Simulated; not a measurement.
Results of RPBE (PAW) for NiAs-type NiAs.

Numerical settings: plane-wave cutoff 520 eV, 18×18×12 k mesh (along the axes of the cell as run), Fermi–Dirac smearing 0.05 eV, no spin polarisation, scalar-relativistic PAW data made under PBE.

Computed at the level's own relaxed cell.

Problem. What does this level give for the bulk modulus B0, pressure derivative B′ of the bulk modulus and volume per atom?

Solution. 
- bulk modulus B0: 123 GPa
- pressure derivative B′ of the bulk modulus: 4.8
- volume per atom: 14.89 Å³/atom

The run finds no gap.

Note: the bulk modulus comes from volumes at which shape and atoms were relaxed.

The program is a quantum-chemistry and plane-wave code.
